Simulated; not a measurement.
Starting geometry of a relaxation of a model of amorphous Ta18Si7N25, as a machine-learned potential (CHGNet) left it. It is a model cell: composition and starting density were chosen by hand, and all elements were melted together. Formal charges leave 43 electrons over.

```
CELL_PARAMETERS angstrom
      8.27591     0.00000     0.00000
      0.00000     8.27591     0.00000
      0.00000     0.00000     8.27591
ATOMIC_POSITIONS crystal
  Ta 0.82561 0.39876 0.65508
  Ta 0.01584 0.47896 0.35407
  Ta 0.26875 0.37283 0.90006
  Ta 0.07617 0.81854 0.42078
  Ta 0.65298 0.39153 0.26598
  Ta 0.34407 0.53204 0.29384
  Ta 0.62110 0.18294 0.91937
  Ta 0.42135 0.64941 0.61009
  Ta 0.50442 0.89037 0.25076
  Ta 0.83906 0.76737 0.06195
  Ta 0.47909 0.27442 0.54742
  Ta 0.50989 0.86037 0.85984
  Ta 0.10363 0.16761 0.52749
  Ta 0.06214 0.68973 0.72972
  Ta 0.36519 0.19559 0.21489
  Ta 0.02035 0.07946 0.85309
  Ta 0.93934 0.38436 0.00445
  Ta 0.62823 0.52364 0.92648
  Si 0.14616 0.99271 0.14036
  Si 0.81666 0.10336 0.29891
  Si 0.32997 0.10429 0.75462
  Si 0.20118 0.69170 0.03029
  Si 0.72267 0.73815 0.45329
  Si 0.34750 0.96446 0.51650
  Si 0.76679 0.97832 0.68897
  N  0.27101 0.79095 0.20624
  N  0.47119 0.37934 0.07041
  N  0.76212 0.88016 0.29658
  N  0.86611 0.59596 0.85137
  N  0.04179 0.31572 0.75850
  N  0.19892 0.61712 0.50646
  N  0.58452 0.73048 0.05222
  N  0.46994 0.02561 0.04936
  N  0.23319 0.32254 0.39243
  N  0.15014 0.19080 0.05238
  N  0.59131 0.14996 0.34360
  N  0.79262 0.21346 0.11751
  N  0.03021 0.03932 0.30801
  N  0.76990 0.96062 0.89981
  N  0.07091 0.85105 0.97584
  N  0.69160 0.17333 0.66944
  N  0.55644 0.63778 0.37272
  N  0.89023 0.63166 0.51348
  N  0.87486 0.28296 0.42612
  N  0.58578 0.47390 0.67424
  N  0.14501 0.50802 0.11112
  N  0.64487 0.81829 0.63114
  N  0.97253 0.93401 0.63714
  N  0.82551 0.54481 0.17463
  N  0.29773 0.64969 0.84610
```

Method: PBE, scalar-relativistic without spin-orbit coupling (plane waves to 420 eV, PAW). Sampling: one k-point at (1/4, 1/4, 1/4); Fermi-Dirac width 0.1 eV; no spin polarisation, though the count of electrons is odd. One k-point is coarse where levels lie close to the Fermi energy, as here: forces can move by some tenths of an eV/Å on a denser mesh. The cell may change its volume and shape.

Neighbours within Ta-Ta 3.12 Å, Ta-Si 2.78 Å, Ta-N 2.60 Å, Si-Si 2.60 Å, Si-N 2.04 Å, N-N 1.70 Å count as bonded. Two cations that share two anions don't count as bonded, nor two that share one unless they lie closer than Ta-Ta 3.04 Å, Ta-Si 2.71 Å, Si-Si 2.38 Å.

### Question
What does the relaxation do?

### Answer
The energy falls by 95 meV/atom in 42 steps, and the largest force component goes from 1.42 to 0.022 eV/Å. The run converged. The volume changes by +5.2 %, to 596.4 Å³ (the energy change holds a step of up to some meV/atom where a fresh plane-wave basis is taken at the new cell). Stress components of up to 0.0 GPa stay. Mean coordination at one set of cut-offs (metal atoms count anions alone where O, N, F or Cl are present): Ta 5.33 to 4.89, Si 4.57 to 3.86, N 4.68 to 4.24.

### Question
How do the atoms move (Å, apart from the cell's own change and a common shift)?

### Answer

| atom | dx | dy | dz |
|---|---|---|---|
| N30 | -0.42 | -0.89 | -0.04 |
| Ta16 | 0.63 | -0.60 | -0.22 |
| N40 | -0.45 | -0.53 | -0.35 |
| N29 | 0.10 | -0.58 | -0.29 |
| Ta9 | -0.52 | -0.24 | -0.14 |
| Ta3 | 0.50 | 0.23 | 0.18 |
| Si19 | 0.09 | 0.55 | 0.06 |
| N45 | -0.32 | -0.17 | 0.41 |
| N47 | -0.04 | 0.51 | -0.11 |
| N35 | 0.38 | 0.32 | -0.10 |
| N27 | 0.35 | 0.27 | 0.21 |
| N44 | 0.22 | 0.41 | -0.03 |
| Si24 | -0.19 | -0.18 | 0.32 |
| N36 | 0.25 | 0.26 | 0.18 |
| Ta14 | -0.28 | -0.16 | -0.23 |
| Ta4 | -0.29 | -0.01 | -0.24 |
| N33 | 0.29 | 0.10 | 0.22 |
| N26 | -0.17 | -0.33 | 0.00 |
| Ta8 | -0.28 | -0.15 | 0.17 |
| Ta13 | 0.12 | 0.32 | -0.08 |
| Ta5 | 0.31 | 0.01 | 0.16 |
| N50 | -0.27 | -0.22 | 0.00 |
| Ta1 | -0.11 | -0.30 | 0.03 |
| Si21 | 0.16 | 0.26 | 0.09 |
| Ta17 | 0.23 | -0.21 | -0.09 |
| N42 | -0.12 | 0.21 | 0.19 |
| N43 | -0.08 | 0.22 | -0.20 |
| Ta15 | 0.28 | 0.11 | -0.04 |
| Si23 | -0.21 | 0.21 | 0.02 |
| N49 | 0.01 | -0.08 | -0.26 |
| Ta2 | 0.07 | 0.22 | -0.14 |
| N34 | 0.22 | 0.14 | 0.01 |
| Ta18 | 0.18 | 0.18 | 0.04 |
| N48 | -0.08 | -0.24 | -0.01 |
| Si20 | -0.14 | -0.17 | -0.13 |
| Si22 | -0.24 | -0.07 | 0.01 |
| N39 | -0.23 | -0.07 | 0.03 |
| N38 | -0.10 | 0.16 | 0.13 |
| Ta11 | 0.09 | 0.20 | 0.08 |
| N32 | -0.23 | 0.04 | 0.01 |
| N31 | -0.15 | 0.05 | -0.13 |
| Ta7 | 0.08 | 0.00 | 0.17 |
| Ta12 | 0.05 | 0.14 | -0.04 |
| N41 | 0.04 | 0.04 | 0.15 |
| N37 | 0.13 | -0.01 | -0.05 |
| Ta10 | -0.11 | 0.01 | 0.08 |
| Ta6 | 0.11 | -0.05 | 0.05 |
| Si25 | 0.06 | 0.06 | 0.03 |
| N28 | 0.04 | 0.06 | -0.05 |
| N46 | 0.03 | -0.04 | -0.06 |
